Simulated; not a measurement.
Relaxation of the outer planes of the (100) surface of double perovskite Cs2AgBiBr6 in its 1x1 cell (cut with top plane 2 Br + 2 Cs, bottom plane 2 Br + 2 Cs), relaxed from an ideal cut (the real face may reconstruct), one of several cuts of this face, with 2 Cs, 2 Br a cell over the bulk's ratio.

Computed with PBE (plane waves to 420 eV, PAW).

Slab: 24 atoms, Ag2Bi2Br14Cs6, 11.5 Å thick at the start; k 3x3x1, smearing 0.025 eV, dipole-corrected; all atoms relaxed; start symmetry kept, larger cells not searched; no spin, no spin-orbit, no U.

```tsv
plane	atoms	bulk spacing to the next (Å)	relaxed spacing (Å)	change (%)	rumpling (Å)
1	2 Br + 2 Cs	2.870	…	…	…
```

Question: Some entries are withheld; supply them.

Answer: 
- 1, relaxed spacing (Å): 2.689
- 1, change (%): -6.3
- 1, rumpling (Å): 0.69 (Br outermost)
